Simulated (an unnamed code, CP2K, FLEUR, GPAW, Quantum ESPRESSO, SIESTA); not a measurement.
One structure in several programs: Na2Cl (P4/mmm, 6 atoms in the cell)

Self-consistent single point.

```
CELL_PARAMETERS angstrom
      3.56747     0.00000     0.00000
      0.00000     3.56747     0.00000
      0.00000     0.00000    12.63287
ATOMIC_POSITIONS crystal
  Na 0.00000 0.00000 0.22690
  Na 0.00000 0.00000 0.77310
  Na 0.00000 0.00000 0.50000
  Na 0.50000 0.50000 0.00000
  Cl 0.50000 0.50000 0.35918
  Cl 0.50000 0.50000 0.64082
```

All programs got the same cell, k-point mesh and kind of occupations (in the unnamed code's words: kpoints.mp_grid.grid = 8 8 2; scf.occupations.method = fermi_dirac; scf.occupations.width = 0.01 Ry); potentials, basis and cutoffs are each program's usual ones.

| code | model | pressure (GPa) | largest force (eV/Å) | k-points | cutoff |
|---|---|---|---|---|---|
| CP2K | LDA (Pade form), GPW, DZVP-MOLOPT-SR-GTH basis, GTH-PADE potentials (GTH_POTENTIALS) | -1.79 | 0.185 | 68 | grid 950 Ry |
| FLEUR | LDA (Vosko-Wilk-Nusair), all-electron FLAPW (FLEUR), scalar-relativistic valence | – | 0.182 | 30 | Kmax 3.8 1/bohr |
| unnamed code | LDA (PW92), PAW files made with PBE | -1.99 | 0.202 | 30 | 30.9 Ry |
| GPAW | LDA (Perdew-Wang 92), GPAW PAW datasets LDA (gpaw-data 1.0.1) | -1.96 | 0.197 | 30 | 800 eV |
| SIESTA | LDA PW92, numerical atomic orbitals DZP, PseudoDojo LDA standard norm-conserving potentials (rewritten from UPF to PSML) | -2.60 | 0.210 | 77 | grid 350 Ry |
| Quantum ESPRESSO | LDA (PZ), GBRV 1.5 ultrasoft (LDA) pseudopotentials | -1.97 | 0.196 | 30 | 40 Ry |

Size of the force on each atom (eV/Å): Sizes of forces hide their directions.

| code | Na1 | Na2 | Na3 | Na4 | Cl5 | Cl6 |
|---|---|---|---|---|---|---|
| CP2K | 0.185 | 0.185 | 0.000 | 0.000 | 0.059 | 0.059 |
| FLEUR | 0.182 | 0.182 | 0.000 | 0.000 | 0.067 | 0.067 |
| unnamed code | 0.202 | 0.202 | 0.000 | 0.000 | 0.051 | 0.051 |
| GPAW | 0.197 | 0.197 | 0.000 | 0.000 | 0.052 | 0.052 |
| SIESTA | 0.210 | 0.210 | 0.000 | 0.000 | 0.123 | 0.123 |
| Quantum ESPRESSO | 0.196 | 0.196 | 0.000 | 0.000 | 0.052 | 0.052 |

A dash marks a value that a program does not give, or that is left out as unsure.

No clean gap comes from CP2K, the unnamed code, GPAW, SIESTA and Quantum ESPRESSO: levels at the Fermi energy touch, overlap or are partly filled at this smearing.

The spread over the programs that give each value: pressure within 0.81 GPa; largest force within 0.028 eV/Å.

The starting cell comes from a database of computed structures (which also holds hypothetical and non-ambient phases and stackings), without a prior relaxation at this level. Its lattice was rescaled by a random factor within 2.5 % of one. On the unnamed code's run: The run gives no clean gap (levels at the Fermi energy touch, overlap or are partly filled at this smearing), which alone does not show that the compound is a metal.

### Question
Why do the programs differ, and what cannot be compared?

### Answer
Differences of this kind can come from the potentials, where these differ, and from what each basis and cutoff leave unconverged. The valence holds different numbers of electrons (CP2K 50, FLEUR 50, the unnamed code 50, GPAW 42, SIESTA 50, Quantum ESPRESSO 50). The zero of total energies and Fermi levels follows the potentials and each program's conventions, so they are not compared here. CP2K and SIESTA use small atom-centred bases, whose incompleteness enters pressures, forces and empty levels differently from a plane-wave cutoff. FLEUR treats all electrons, but the usual bases taken here (sphere radii, linearisation, local orbitals, empty states) were not tested for convergence, so the values are no reference for the others. The unnamed code's pressure is given at a fixed set of plane waves, as the other plane-wave codes print theirs. The smearing widths are practically equal, so they do not explain the differences. The same LDA comes in different parametrisations, which differ slightly. The programs reduce the same mesh by symmetry to different extents, which changes the work and not the result.

Left out of this page: ABINIT (with a known weakness of the program).

Keys are those of the unnamed code.
